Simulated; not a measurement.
An input for (MgO)6/(GaN)6 rock salt (001) superlattice on MgO (GaN held in this type, which need not be the stable form):

Input:
```yaml
crystal:
  lattice:
    - [3.00776091, 0.0, 0.0]
    - [0.0, 3.00776091, 0.0]
    - [0.0, 0.0, 25.623737404]
  atoms:
    - { symbol: Mg, position: [0.0, 0.0, 0.0] }
    - { symbol: O, position: [0.5, 0.5, 0.0] }
    - { symbol: Mg, position: [0.5, 0.5, 0.0830013] }
    - { symbol: O, position: [0.0, 0.0, 0.0830013] }
    - { symbol: Mg, position: [0.0, 0.0, 0.1660027] }
    - { symbol: O, position: [0.5, 0.5, 0.1660027] }
    - { symbol: Mg, position: [0.5, 0.5, 0.249004] }
    - { symbol: O, position: [0.0, 0.0, 0.249004] }
    - { symbol: Mg, position: [0.0, 0.0, 0.3320053] }
    - { symbol: O, position: [0.5, 0.5, 0.3320053] }
    - { symbol: Mg, position: [0.5, 0.5, 0.4150066] }
    - { symbol: O, position: [0.0, 0.0, 0.4150066] }
    - { symbol: Ga, position: [0.0, 0.0, 0.49834] }
    - { symbol: N, position: [0.5, 0.5, 0.49834] }
    - { symbol: Ga, position: [0.5, 0.5, 0.5820053] }
    - { symbol: N, position: [0.0, 0.0, 0.5820053] }
    - { symbol: Ga, position: [0.0, 0.0, 0.6656707] }
    - { symbol: N, position: [0.5, 0.5, 0.6656707] }
    - { symbol: Ga, position: [0.5, 0.5, 0.749336] }
    - { symbol: N, position: [0.0, 0.0, 0.749336] }
    - { symbol: Ga, position: [0.0, 0.0, 0.8330013] }
    - { symbol: N, position: [0.5, 0.5, 0.8330013] }
    - { symbol: Ga, position: [0.5, 0.5, 0.9166667] }
    - { symbol: N, position: [0.0, 0.0, 0.9166667] }
basis:
  ecutwfc: 420
  ecutrho_ratio: 4
  xc_grid: 2
kpoints:
  mp_grid: { grid: [8, 8, 1] }
hamiltonian:
  xc: pbe
  dispersion: none
  pseudopotentials: { kind: paw }
scf:
  n_extra_bands: 17
  occupations: { method: fermi_dirac, width: 0.01 }
output:
  forces: true
  stress: true
  eigenstates:
    kpoints:
      - [0, 0, 0]
      - [0, 0, 0.5]
      - [0.5, 0.5, 0]
      - [0.5, 0, 0]
      - [0, 0.5, 0]
    e_range: [-4.0, 6.0]
    localisation: true
relax:
  f_tol: 0.02
  max_steps: 60
  cell: { fix: [a, b, angles], stress_tol: 0.08 }
```

Level of theory: PBE (plane waves to 420 eV, PAW). Scalar-relativistic, without spin–orbit coupling. Its k-point mesh 8×8×1, Fermi–Dirac width 0.01 eV.

**Question.** What does the end of the output print (band table and long remarks left out, numbers rounded to eight decimals)?

**Answer.** 
```
SCF converged after 6 iterations
Free energy (F): -39966.405269 eV
Harris-Foulkes:  -39966.405269 eV  (|F-HF|=1.53e-10)
Internal energy: -39966.405269 eV  (E = F + TS)
E sigma→0 (E₀):  -39966.405269 eV
Fermi energy:    11.620438 eV
--- Per-component energies (eV) ---
  E_band       = -1580.085323
  E_kinetic    = 3011.378053
  E_local      = -21428.325940  (includes V_loc(G=0)·N_el)
  E_nonlocal   = 3718.647742
  E_hartree    = 8882.923223
  E_xc         = -1398.871684
  E_vxc        = -1608.281906  (∫ρ·V_xc dr)
  E_paw        = -15444.222740  (= ΣΔE_a)
  E_vpaw       = -3039.365202  (= ΣTr[D̂ρ^β])
  E_aug_tail   = 0.014427  (compensation charges beyond the density's cutoff)
  E_ewald      = -17307.948351
  E_smearing   = 0.000000  (= −TS)
  E_closure    = 0.000000  (closes the sum)
  Σ components = -39966.405269   (vs F -39966.405269, Δ=0.00e0)
--- Forces (eV/Å), atoms counted from 1 ---
  atom   1  Mg    0.00000000     0.00000000    -0.00116252
  atom   2  O      0.00000000     0.00000000     0.00014900
  atom   3  Mg     0.00000000     0.00000000     0.00041482
  atom   4  O      0.00000000     0.00000000     0.00090269
  atom   5  Mg     0.00000000     0.00000000    -0.00016728
  atom   6  O      0.00000000     0.00000000     0.00011089
  atom   7  Mg     0.00000000     0.00000000     0.00016728
  atom   8  O      0.00000000     0.00000000    -0.00011089
  atom   9  Mg     0.00000000     0.00000000    -0.00041482
  atom  10  O      0.00000000     0.00000000    -0.00090269
  atom  11  Mg    0.00000000     0.00000000     0.00116252
  atom  12  O      0.00000000     0.00000000    -0.00014900
  atom  13  Ga     0.00000000     0.00000000    -0.00012187
  atom  14  N      0.00000000     0.00000000     0.00012031
  atom  15  Ga     0.00000000     0.00000000    -0.00026737
  atom  16  N      0.00000000     0.00000000     0.00015135
  atom  17  Ga     0.00000000     0.00000000     0.00002334
  atom  18  N      0.00000000     0.00000000     0.00015273
  atom  19  Ga     0.00000000     0.00000000    -0.00002334
  atom  20  N      0.00000000     0.00000000    -0.00015273
  atom  21  Ga     0.00000000     0.00000000     0.00026737
  atom  22  N      0.00000000     0.00000000    -0.00015135
  atom  23  Ga     0.00000000     0.00000000     0.00012187
  atom  24  N      0.00000000     0.00000000    -0.00012031
  max |Σ_I F_I| component: 2.71e-20 eV/Å
--- Stress (GPa, compression-positive) ---
        0.055244       0.000000       0.000000
        0.000000       0.055244       0.000000
        0.000000       0.000000       0.008167
  P = ⅓ Tr σ = 0.0396 GPa (0.396 kbar)
--- Relaxed structure (5 steps of the walk, 5 accepted, 2 SCFs on fresh bases) ---
  F+E_penalty+E_count = -39966.40526936 eV   max|allowed force component| = 1.163e-3 eV/Å   (the final SCF, on the basis selected at the relaxed cell)
  cell:  # Å, volume = 232.5236 Å³
    - [3.00776091, 0.0, 0.0]
    - [0.0, 3.00776091, 0.0]
    - [0.0, 0.0, 25.70280096]
  atoms:
    - { symbol: Mg, position: [0.0, 0.0, -0.00015994] }
    - { symbol: O, position: [0.50000000, 0.50000000, 0.00065144] }
    - { symbol: Mg, position: [0.50000000, 0.50000000, 0.08346150] }
    - { symbol: O, position: [0.0, 0.0, 0.08328246] }
    - { symbol: Mg, position: [0.0, 0.0, 0.16610876] }
    - { symbol: O, position: [0.50000000, 0.50000000, 0.16614180] }
    - { symbol: Mg, position: [0.50000000, 0.50000000, 0.24889789] }
    - { symbol: O, position: [0.0, 0.0, 0.24886485] }
    - { symbol: Mg, position: [0.0, 0.0, 0.33154515] }
    - { symbol: O, position: [0.50000000, 0.50000000, 0.33172419] }
    - { symbol: Mg, position: [0.50000000, 0.50000000, 0.41516659] }
    - { symbol: O, position: [0.0, 0.0, 0.41435521] }
    - { symbol: Ga, position: [0.0, 0.0, 0.50039542] }
    - { symbol: N, position: [0.50000000, 0.50000000, 0.49974832] }
    - { symbol: Ga, position: [0.50000000, 0.50000000, 0.58234309] }
    - { symbol: N, position: [0.0, 0.0, 0.58258281] }
    - { symbol: Ga, position: [0.0, 0.0, 0.66590362] }
    - { symbol: N, position: [0.50000000, 0.50000000, 0.66584444] }
    - { symbol: Ga, position: [0.50000000, 0.50000000, 0.74910303] }
    - { symbol: N, position: [0.0, 0.0, 0.74916221] }
    - { symbol: Ga, position: [0.0, 0.0, 0.83266356] }
    - { symbol: N, position: [0.50000000, 0.50000000, 0.83242384] }
    - { symbol: Ga, position: [0.50000000, 0.50000000, 0.91461123] }
    - { symbol: N, position: [0.0, 0.0, 0.91525833] }
```

Cost: about 4 core-minutes (a rough figure).
